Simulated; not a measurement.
Start of a relaxation of (Si,Ge,C) alloy cell C7Ge2Si7 (diamond start), prepared with a machine-learned potential:

```xyz
16
Lattice="0.1865 4.8610 4.5280 4.5097 0.0399 4.6753 4.4424 4.9448 0.1060" Properties=species:S:1:pos:R:3 pbc="T T T"
Si    -0.0316    -0.3499    -0.0252
Si     2.4009     2.6753     0.1108
C      2.3194    -0.0860     2.1767
C      4.3542     2.7100     2.2884
Si     0.0501     2.7962     2.3194
C      2.3457     4.5574     2.3016
Si     2.3318     2.7549     4.7161
C      4.4929     4.8154     4.8657
Si     1.1660     1.1042     1.2562
C      3.3614     3.6416     1.4288
Ge     3.3886     1.2470     3.2959
Si     5.4823     3.8657     3.4143
C      1.4154     3.7211     3.2930
Ge     3.5211     5.8102     3.3989
C      3.4971     3.9261     5.7752
Si     5.5980     6.0394     5.9310
```

Method: PBE (plane waves to 420 eV, PAW). Scalar-relativistic, without spin–orbit coupling. Its k-point mesh 4×4×4, Fermi–Dirac width 0.01 eV.

Held fixed: nothing of the cell; free forces relaxed under 0.03 eV/Å.

**Question.** What does it relax into, and how much energy is released?

**Answer.** The energy falls by 0.465 eV, and the end has space group P1.

```xyz
16
Lattice="0.1226 4.7823 4.4828 4.6584 -0.0634 4.6690 4.4814 4.8079 0.1016" Properties=species:S:1:pos:R:3 pbc="T T T"
Si     0.0040    -0.3028     0.0017
Si     2.1965     2.6350     0.2345
C      2.5033    -0.1995     2.2109
C      4.4299     2.7104     2.1899
Si     0.1373     2.6638     2.1698
C      2.2722     4.5262     2.3422
Si     2.4121     2.5807     4.5900
C      4.5316     4.7081     4.7700
Si     1.3030     0.8940     1.3107
C      3.3278     3.5887     1.4269
Ge     3.5886     1.1267     3.2747
Si     5.5836     3.7044     3.3942
C      1.3765     3.5943     3.2920
Ge     3.4200     5.7827     3.4705
C      3.5895     3.7448     5.6899
Si     5.6363     5.8767     5.8988
```
